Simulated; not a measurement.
## Convergence test for the (001) slab of N2 (cut from a parent of space group no. 205; 8 atoms in the cell)

```
CELL_PARAMETERS angstrom
      5.56052     0.00000     0.00000
      0.00000     5.56052     0.00000
      0.00000     0.00000    19.41860
ATOMIC_POSITIONS crystal
  N  0.06937 0.05822 0.59356
  N  0.93581 0.94443 0.55206
  N  0.44972 0.93745 0.44337
  N  0.55624 0.05510 0.41354
  N  0.55719 0.43633 0.55521
  N  0.43701 0.55366 0.59044
  N  0.93366 0.56311 0.40926
  N  0.06099 0.45171 0.44257
```

Method: revPBE, PAW files made with PBE (plane waves).

The starting cell comes from a database of computed structures (which also holds hypothetical and non-ambient phases and stackings), without a prior relaxation at this level. The slab is cut from that crystal, and its faces are unrelaxed. Its atoms were displaced at random. Spin polarisation is off, which suits the closed-shell N2 molecules that the cut leaves whole; a gap of a slab can lie between surface states. In the base run, forces exceed 1 eV/Å.

Held fixed: kpoints.mp_grid.grid = 5 5 1; hamiltonian.xc = revpbe; hamiltonian.pseudopotentials = {kind: paw} (an earlier, softer set of the program's PAW files); scf.occupations.method = gaussian; scf.occupations.width = 0.1 eV.

One setting was refined from run 1 to run 12; energies are per atom, relative to the last run.

| run | ΔF (meV/atom) | largest force (eV/Å) | gap on the mesh (eV) | plane waves | iterations |
|---|---|---|---|---|---|
| 1 | 4838.0 | 16.257 | 6.525 | 3037 | 9 |
| 2 | 2031.6 | 13.584 | 6.227 | 4181 | 11 |
| 3 | 765.4 | 12.618 | 6.225 | 5355 | 10 |
| 4 | 223.7 | 12.751 | 6.223 | 6879 | 10 |
| 5 | 65.1 | 12.919 | 6.225 | 8405 | 10 |
| 6 | 14.4 | 12.979 | 6.226 | 10117 | 10 |
| 7 | 4.5 | 12.987 | 6.225 | 11805 | 10 |
| 8 | 2.3 | 12.988 | 6.225 | 14437 | 10 |
| 9 | 1.57 | 12.992 | 6.225 | 17365 | 10 |
| 10 | 0.65 | 12.995 | 6.225 | 21579 | 10 |
| 11 | 0.26 | 12.997 | 6.225 | 27229 | 10 |
| 12 | 0.00 | 12.998 | 6.225 | 33179 | 10 |

Question: Which keyword was swept, and over roughly which values, judging by the cell and the numbers of plane waves?

Answer: basis.ecutwfc, over 170 eV, 210 eV, 250 eV, 295 eV, 335 eV, 380 eV, 420 eV, 485 eV, 545 eV, 630 eV, 735 eV, 840 eV.

Keys are those of the program.
